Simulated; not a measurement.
cubic perovskite SrTiO3, (001) cell, strained to SrTiO3 -1.0% (untilted and non-polar, as the cell's symmetry holds it, where a distortion can lie lower; held in plane at the lattice of SrTiO3 strained by -1 %): strain -1.00 and -1.00 % in plane, +0.65 % along the normal after relaxing.

```yaml
crystal:
  lattice:
    - [3.89711, 0.00000, 0.00000]
    - [0.00000, 3.89711, 0.00000]
    - [0.00000, 0.00000, 3.96216]
  atoms:
    - { symbol: Sr, position: [0.00000, 0.00000, 0.00000] }
    - { symbol: O, position: [0.50000, 0.50000, 0.00000] }
    - { symbol: Ti, position: [0.50000, 0.50000, 0.50000] }
    - { symbol: O, position: [0.50000, 0.00000, 0.50000] }
    - { symbol: O, position: [0.00000, 0.50000, 0.50000] }
```

Methods: PBE (plane waves to 420 eV, PAW); HSE06 (plane waves to 420 eV, PAW). Geometries and values that name no level are of the first. Spin–orbit coupling is left out; the runs are not spin-polarised; PBE gaps are too small against experiment. Its k-point mesh 8×8×8, Fermi–Dirac width 0.01 eV. HSE06 ran on meshes of its own (5×5×5); its edges and gaps are taken over the mesh and over extra points off it, mostly where PBE has its edges.

All levels ran on one geometry.

| level | mesh | gap (eV) | valence edge over the mean potential (eV) | conduction edge (eV) |
|---|---|---|---|---|
| PBE | 8×8×8 | 1.83 | 6.01 | 7.84 |
| HSE06 | 5×5×5 | … | … | … |

Problem. Fill in the missing entries.

Solution. 
- HSE06, gap (eV): 3.28
- HSE06, valence edge over the mean potential (eV): 4.98
- HSE06, conduction edge (eV): 8.26
